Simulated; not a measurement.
A computed series for GaSe: response to strain

The parent structure is GaSe in the beta-GaS type structure (space group P6_3/mmc, No. 194; layered, stacked along the Cartesian z axis).

```yaml
crystal:
  lattice:
    - [3.75358, 0.00000, 0.00000]
    - [-1.87679, 3.25069, 0.00000]
    - [0.00000, 0.00000, 16.11790]
  atoms:
    - { symbol: Ga, position: [0.33333, 0.66667, 0.17457] }
    - { symbol: Ga, position: [0.66667, 0.33333, 0.67457] }
    - { symbol: Ga, position: [0.66667, 0.33333, 0.82543] }
    - { symbol: Ga, position: [0.33333, 0.66667, 0.32543] }
    - { symbol: Se, position: [0.33333, 0.66667, 0.60270] }
    - { symbol: Se, position: [0.66667, 0.33333, 0.10270] }
    - { symbol: Se, position: [0.66667, 0.33333, 0.39730] }
    - { symbol: Se, position: [0.33333, 0.66667, 0.89730] }
```

Cartesian axes are those of the cell as printed.

Strains are applied to the cell and any free atomic positions relax; under biaxial strain the out-of-plane vector relaxes too.

The values are results of r2SCAN+rVV10, spin-orbit coupling left out, not measurements.

Notes on the quantities. pressure: mean of the normal stresses, compression positive.

```csv
change,pressure,out-of-plane strain
base,0.00 GPa,–
"biaxial strain +1.47 %, plane normal [001], relaxed out of plane",[?],[?]
"biaxial strain +4.43 %, plane normal [001], relaxed out of plane",-3.08 GPa,-2.57 %
"biaxial strain +4.59 %, plane normal [001], relaxed out of plane",-3.17 GPa,-2.67 %
```

Task: What belongs in the blanks?

Result: 
- biaxial strain +1.47 %, plane normal [001], relaxed out of plane, pressure: -1.16 GPa
- biaxial strain +1.47 %, plane normal [001], relaxed out of plane, out-of-plane strain: -0.82 %

Whether these cells are dynamically stable was not tested.
